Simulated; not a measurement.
Base system: ZrSiO₄ (space group I4_1/amd, No. 141; a = 6.616 Å, c = 5.977 Å). Axes: x, y, z lie along a, b, c of the conventional cell.

All numbers come from PBEsol (plane waves to 420 eV, PAW, scalar-relativistic without spin-orbit coupling).

Perturbation: uniaxial stress, 2 GPa tension along x; all other stress components relax to zero.

Task: How does this affect the secant Young's modulus along x, mean lateral Poisson ratio and energy relative to the base?

Result: The secant Young's modulus along x comes out as 350 GPa; the mean lateral Poisson ratio is 0.18; the energy rises by 0.4 meV/atom.

Load acts through the strain it causes; cell and atoms are relaxed under it. Stability under load was not tested beyond the relaxation.

The program is a first-principles code.
